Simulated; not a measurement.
## PbTe, response to strain

The parent structure is PbTe in the rock salt structure (space group Fm-3m, No. 225; a = 6.569 Å).

Strains are applied to the cell and any free atomic positions relax.

Computed with DFT with PBE, PAW potentials and a 420 eV plane-wave cutoff, no SOC.

Candidates:
(a) isotropic strain +0.50 %
(b) isotropic strain −2.00 %
(c) isotropic strain +2.50 %

Notes on the quantities. energy relative to the base: free energy F.

**Question.** Order them by energy relative to the base, lowest first.

**Answer.** (a) isotropic strain +0.50 % (+1.0 meV/atom), (b) isotropic strain −2.00 % (+16 meV/atom), (c) isotropic strain +2.50 % (+22 meV/atom)

Stability against distortions was not tested.
